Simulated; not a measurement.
Checking a run of the unnamed code on AgGaS2 (I-42d, 8 atoms in the cell). The aim is a self-consistent single point with DFT, PBE, plane waves, default PAW files.

Cell that was meant: a = 6.5324 Å, b = 6.5324 Å, c = 6.5324 Å, α = 127.97°, β = 127.97°, γ = 76.68°.

Part of the input:

Unnamed-code input:
```yaml
    - { symbol: S, position_ang: [1.43265600, -1.20343104, 3.84280125] }
    - { symbol: S, position_ang: [1.66188096, 1.43265600, 1.28093375] }
    - { symbol: S, position_ang: [1.43265600, 4.06874304, -1.28093375] }
basis:
  ecutrho_ratio: 2
kpoints:
  mp_grid: { grid: [6, 6, 6] }
hamiltonian:
```

Output, abridged:

```
WARN basis.ecutwfc = 420 eV, the default
WARN basis.ecutrho_ratio = 2 (ecutrho = 840 eV) is below the records' recommended cutoff
   [... lines left out ...]
Symmetry: 8 space group operations
Space group: I-42d (ITA 122), of the structure as read, at distance tolerance 5.5e-5 Å
k-points: 30 of 216 (time reversal used)
Initial density: superposition of atomic densities (neutral atoms: chi_scale 0, normalization atom), corrected by the library's trained network
Initial wavefunctions: pseudopotential atomic-orbital guess
Eigensolver: davidson
Functional: x = pbe(κ = 0.804, μ = 0.2195149727645171), c = pbe(β = 0.06672455060314922)
SCF iter   1: F=—  HF=-26359.445237 eV  |F-HF|=—  |Δ(HF+E_count)|=         —  Δρ=5.87e-4  dr2=1.84e-4  ethr=1.77e-3  ⟨swp⟩=6.5  Hψ=5943  notcnv=0  defer=3
all-band conjugate gradients solve this SCF's bands
preconditioner: auto → Resta (q_TF=auto, 2.449 Å⁻¹)
SCF iter   2: F=—  HF=-26359.446534 eV  |F-HF|=—  |Δ(HF+E_count)|=   1.30e-3  Δρ=3.28e-4  dr2=6.58e-5  ethr=2.09e-7  ⟨swp⟩=3.0  Hψ=3772  notcnv=0  defer=16
   [... lines left out ...]
SCF iter   4: F=—  HF=-26359.446855 eV  |F-HF|=—  |Δ(HF+E_count)|=   5.82e-5  Δρ=3.93e-5  dr2=1.80e-6  ethr=1.18e-8  ⟨swp⟩=2.0  Hψ=2747  notcnv=0  defer=16
SCF iter   5: F=—  HF=-26359.446856 eV  |F-HF|=—  |Δ(HF+E_count)|=   8.45e-7  Δρ=1.34e-5  dr2=2.36e-7  ethr=2.04e-9  ⟨swp⟩=2.0  Hψ=2747  notcnv=0  defer=16
SCF iter   6: F=-26359.446857 eV  HF=-26359.446857 eV  |F-HF|=1.64e-8  |Δ(HF+E_count)|=   4.17e-7  Δρ=5.92e-6  dr2=6.26e-8  ethr=1.14e-10  ⟨swp⟩=8.4  Hψ=6491  notcnv=0
SCF 1 converged in 6 iterations: F = -26359.446857 eV  dr2 = 6.26e-8
Free energy (F): -26359.446857 eV
Internal energy: -26359.446857 eV  (E = F + TS)
E sigma→0 (E₀):  -26359.446857 eV
Fermi energy:    8.137560 eV
--- Forces (eV/Å), atoms counted from 1 ---
  atom   1  Ga     0.00000000    -0.00000000     0.00000000
  atom   2  Ga     0.00000000     0.00000000     0.00000000
  atom   3  Ag     0.00000000     0.00000000     0.00000000
  atom   4  Ag     0.00000000    -0.00000000     0.00000000
  atom   5  S      0.33397913     0.00000000     0.00000000
  atom   6  S     -0.00000000    -0.33397913     0.00000000
  atom   7  S     -0.33397913    -0.00000000    -0.00000000
  atom   8  S     -0.00000000     0.33397913    -0.00000000
   [... lines left out ...]
  P = ⅓ Tr σ = 3.9892 GPa (39.892 kbar)
  The stress holds the Pulay correction, which leaves out the density cutoff's part. Without it, at fixed plane waves, as pw.x and ABINIT print it …
settings of this run that can trade accuracy for cost: basis.ecutrho_ratio < 4. Do not mix this run's numbers with those of runs without the same settings …
```

Question: Is anything amiss in this input, and did it matter?

Answer: The results are close to the sound ones and would serve for rough work. The doubtful point is a density cutoff or grid that is too coarse. The charge density holds wave vectors up to twice those of the orbitals (four times the energy cutoff), and augmentation charges need more still. The run converged in 6 iterations without an error; against the sound input the free energy goes down by 4.1 meV/atom, the pressure goes from 3.79 to 3.99 GPa, the largest force stays at 0.334 eV/Å and the gap on the mesh stays at 1.194 eV. The full log also holds (shortened here): “WARN basis.ecutrho_ratio = 2 (ecutrho = 840 eV) is below the records' recommended cutoff”. At a fixed set of plane waves, without the program's Pulay estimate, the pressure is 3.95 GPa against 3.75 GPa.

An input that runs soundly differs in these lines (not the only fix; some lines may just follow from the change or write a value another way):
```diff
-basis:
-  ecutrho_ratio: 2
```

With that input, the run converged in 6 iterations: free energy E − TS (on the zero of these files) -26359.4142 eV; top of the valence band (on the code's own zero) 7.54 eV; gap on the k-point mesh 1.19 eV; pressure 3.79 GPa; largest force (vector length) 0.334 eV/Å (DFT, PBE, plane waves, default PAW files).

On the sound input: the starting cell has typed, rounded lattice constants, without a prior relaxation at this level. Its lattice was rescaled by a random factor within 2.5 % of one. With a pressure of about 4 GPa the cell is away from its equilibrium volume at this level. The unnamed code's pressure includes its estimate of the finite-basis (Pulay) stress.
